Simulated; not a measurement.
## Point defect O vacancy + O vacancy in alpha quartz

The numbers are results of PBE, PAW (plane waves to 420 eV), not measurements. The supercell holds 243 host sites (3×3×3 repeats of a cell of 9 atoms), with a Γ-point k-point sampling for the final energies. Sites at the start: the O site; O 2.65 Å away. Charged cells carry a point-charge image correction with potential alignment at far atoms. Dielectric constants: PBE linear response of the host. Host gap at this level: 5.68 eV. These values are not converged in cell size to better than tenths of an eV. PBE underestimates the host's gap, which shifts levels and can delocalise carriers. Spin–orbit coupling is left out. Each state is the lowest found from its start.

Formation energies E_f are given with the Fermi level at the valence-band maximum. Chemical conditions: O-rich (Δμ(O) = 0.00 eV; only phases computed here count, gases as isolated molecules at 0 K); Si-rich (Δμ(O) = -4.16 eV; only phases computed here count, gases as isolated molecules at 0 K). Reference phases: O: O2 molecule in a box.

In at least one state atoms left their starting sites on relaxation (a large move, or an atom on the emptied site), so the name describes the start.

The name describes the start.

Charges with a result: +2, +1, 0. Others weren't obtained, and one of them could lie lower, also by skipping a charge.

```json
[
 {"charge": "+2", "moment (μB)": "not spin-polarised", "point group": "C1", "largest move off a lattice site (Å)": "1.53", "image correction with alignment (eV)": "0.94", "E_f, O-rich (eV)": "7.58", "E_f, Si-rich (eV)": "-0.75"},
 {"charge": "+1", "moment (μB)": "1.0", "point group": "C2", "largest move off a lattice site (Å)": "0.41", "image correction with alignment (eV)": "0.23", "E_f, O-rich (eV)": "9.73", "E_f, Si-rich (eV)": "1.40"},
 {"charge": "0", "moment (μB)": "not spin-polarised", "point group": "C2", "largest move off a lattice site (Å)": "0.47", "image correction with alignment (eV)": "0.00", "E_f, O-rich (eV)": "10.62", "E_f, Si-rich (eV)": "2.29"}
]
```

Point groups are those of the whole cell at tolerances of 0.03 and 0.1 Å ("near" where only the looser one holds); none is given for unsettled states.

Transition levels above the valence-band maximum: ε(+2/+1) = 2.15 eV; ε(+1/0) = 0.89 eV. On the lower envelope of the bound states, inside the gap: (+2/0) at 1.52 eV; the others aren't thermodynamic.

Flagged in the runs: a host whose relaxation on this sampling wasn't shown to rest, a strain field that reaches the edge of the cell, zone-centre sampling.

All states together cost about 3 core-hours (a rough figure).
